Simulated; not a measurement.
The reference is a 16-atom supercell of AgI in the zinc blende structure (space group F-43m, No. 216; a = 6.6283 Å) at its relaxed geometry.

Computed with PBE/PAW, no SOC.

For the base:

| Item | Result |
|---|---|
| Pressure | 0.0 GPa |

Modification: one I atom is replaced by F, atoms relaxed at fixed cell, starting from a slightly rattled geometry.

What happens to the shift of the substituted atom off its lattice site?

The shift of the substituted atom off its lattice site comes out as 0.50 Å.

Estimate the effect on the pressure.

The pressure goes from zero to -0.8 GPa.

What does the calculation give for the largest displacement of a host atom from its site in the perfect cell after the change?

The largest displacement of a host atom from its site in the perfect cell amounts to 0.97 Å.

The magnetic state is the one reached from the starting moments; the real material's order can differ, and small cells can't hold many antiferromagnetic ones. In so small a cell the defect repeats every few ångströms: this is an ordered compound, not a dilute defect. Starting moments died away, wholly or in part, for F on a I site; another magnetic solution may exist. The defect cell is spin-polarised and ends with 0.0 μB.
